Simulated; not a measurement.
Starting geometry of a relaxation of a model of amorphous Hf$_{18}$O$_{37}$Na$_{2}$, as a machine-learned potential (CHGNet) left it. It is a model cell: composition and starting density were chosen by hand, and all elements were melted together.

```
Hf18Na2O37
1.0
    9.04609     0.00000     0.00000
    0.00000     9.04609     0.00000
    0.00000     0.00000     9.04609
Hf O Na
18 37 2
Direct
  0.16455   0.78512   0.38589
  0.86324   0.18269   0.52733
  0.27200   0.11838   0.61869
  0.39170   0.44747   0.28115
  0.48993   0.42631   0.66956
  0.93763   0.60056   0.09675
  0.89956   0.78848   0.73310
  0.95305   0.11861   0.86593
  0.49655   0.15521   0.95906
  0.21334   0.88869   0.03005
  0.14068   0.17029   0.26995
  0.77682   0.28636   0.16434
  0.47740   0.82883   0.66905
  0.84394   0.93038   0.18975
  0.72174   0.62943   0.42024
  0.81316   0.43101   0.79795
  0.49175   0.98102   0.31122
  0.57062   0.70985   0.98307
  0.08194   0.94787   0.23045
  0.55300   0.27223   0.16233
  0.77523   0.74759   0.06881
  0.34230   0.84860   0.23262
  0.94980   0.60896   0.86089
  0.93220   0.12211   0.09917
  0.54773   0.49321   0.44411
  0.46194   0.04772   0.73949
  0.21331   0.35793   0.18363
  0.39832   0.62441   0.68434
  0.35400   0.14866   0.36740
  0.99078   0.89530   0.92700
  0.77951   0.50099   0.24223
  0.97063   0.29405   0.70844
  0.86299   0.01636   0.68515
  0.62362   0.52578   0.86226
  0.93986   0.28335   0.33755
  0.46689   0.57918   0.12646
  0.05975   0.77130   0.58588
  0.69571   0.31237   0.62524
  0.59334   0.81694   0.45633
  0.90611   0.74928   0.31831
  0.31835   0.90695   0.51957
  0.81867   0.58990   0.61005
  0.38320   0.80976   0.90706
  0.30812   0.08673   0.07451
  0.41204   0.32246   0.85655
  0.08423   0.10949   0.48910
  0.13597   0.68394   0.10468
  0.60487   0.95874   0.11114
  0.91112   0.39344   0.01117
  0.24699   0.58615   0.38350
  0.72434   0.21350   0.92265
  0.74473   0.06749   0.34540
  0.16456   0.08809   0.81112
  0.66932   0.80255   0.77954
  0.31250   0.33130   0.58265
  0.25955   0.49364   0.96517
  0.12998   0.50667   0.60203
```

The numbers are results of PBE, scalar-relativistic without spin-orbit coupling (plane waves to 420 eV, PAW), not measurements. Sampling: the zone centre alone; Fermi-Dirac width 0.02 eV; no spin polarisation. The cell may change its shape at fixed volume.

Cut-offs for bonds: Hf-Hf 3.34 Å, Hf-O 2.72 Å, Hf-Na 3.50 Å, O-O 1.58 Å, O-Na 2.78 Å, Na-Na 3.65 Å. Two cations that share two anions don't count as bonded, nor two that share one unless they lie closer than Hf-Hf 3.25 Å, Hf-Na 3.40 Å, Na-Na 3.55 Å.

What does the relaxation do?

The energy falls by 52 meV/atom in 40 steps, and the largest force component goes from 0.42 to 0.013 eV/Å. The run converged. The cell doesn't stay cubic: its vectors end at (8.482, 0.039, 0.304), (0.039, 10.056, -0.082) and (0.304, -0.082, 8.690) Å. Stress components of up to 0.6 GPa stay. Mean coordination at one set of cut-offs (metal atoms count anions alone where O, N, F or Cl are present): Hf 6.17 to 6.22, O 3.24 to 3.32, Na 4.50 to 5.50.

How do the atoms move (Å, apart from the cell's own change and a common shift)?


| atom | dx | dy | dz |
|---|---|---|---|
| O26 | 0.05 | -0.23 | -1.10 |
| O41 | -0.51 | -0.92 | 0.20 |
| O37 | -0.96 | 0.03 | -0.41 |
| O28 | -0.12 | -0.51 | 0.85 |
| O54 | -0.11 | -0.68 | -0.64 |
| Na57 | 0.28 | 0.85 | 0.26 |
| O42 | 0.49 | -0.69 | -0.33 |
| Hf18 | -0.38 | -0.55 | -0.33 |
| O32 | 0.56 | -0.15 | 0.37 |
| Hf9 | 0.17 | 0.37 | 0.55 |
| O21 | -0.39 | 0.06 | -0.53 |
| O45 | 0.01 | -0.57 | -0.24 |
| O48 | 0.11 | 0.60 | 0.06 |
| Na56 | -0.24 | -0.52 | 0.09 |
| O49 | 0.36 | 0.42 | -0.03 |
| Hf12 | 0.30 | 0.46 | -0.01 |
| O20 | 0.16 | 0.39 | 0.31 |
| O40 | -0.23 | 0.18 | -0.42 |
| Hf16 | 0.46 | 0.01 | -0.23 |
| O53 | 0.19 | -0.44 | 0.05 |
| Hf6 | -0.15 | 0.36 | -0.23 |
| O34 | 0.25 | -0.35 | 0.00 |
| O25 | 0.06 | 0.31 | 0.29 |
| Hf3 | 0.07 | 0.40 | 0.10 |
| O27 | 0.26 | -0.23 | 0.23 |
| Hf15 | 0.30 | 0.17 | 0.24 |
| O52 | -0.03 | -0.32 | 0.26 |
| Hf7 | -0.28 | 0.21 | 0.20 |
| O23 | 0.11 | 0.25 | -0.28 |
| Hf1 | -0.23 | -0.10 | -0.29 |
| O55 | 0.18 | 0.16 | -0.30 |
| O29 | -0.08 | -0.31 | 0.19 |
| Hf2 | -0.21 | -0.30 | 0.00 |
| O33 | -0.23 | 0.02 | 0.28 |
| O50 | -0.34 | 0.01 | -0.11 |
| O47 | -0.03 | 0.34 | -0.08 |
| O51 | 0.20 | 0.20 | 0.20 |
| O30 | -0.17 | 0.17 | 0.24 |
| Hf4 | -0.05 | 0.13 | 0.31 |
| O24 | 0.22 | 0.25 | 0.06 |
| O43 | 0.16 | 0.21 | -0.15 |
| O31 | 0.14 | 0.27 | 0.03 |
| Hf13 | -0.23 | 0.04 | -0.19 |
| O39 | -0.13 | -0.13 | -0.20 |
| O36 | -0.20 | -0.16 | 0.00 |
| O38 | 0.17 | -0.12 | 0.13 |
| Hf10 | 0.06 | 0.22 | -0.06 |
| O46 | -0.05 | 0.10 | 0.20 |
| Hf14 | -0.03 | 0.15 | -0.16 |
| O35 | -0.16 | -0.10 | 0.11 |
| Hf17 | 0.03 | -0.10 | 0.17 |
| O19 | -0.08 | 0.13 | 0.11 |
| Hf5 | 0.14 | -0.07 | 0.09 |
| O44 | 0.01 | 0.04 | 0.11 |
| O22 | 0.03 | 0.05 | -0.08 |
| Hf8 | 0.08 | 0.02 | 0.05 |
| Hf11 | 0.01 | -0.04 | 0.06 |
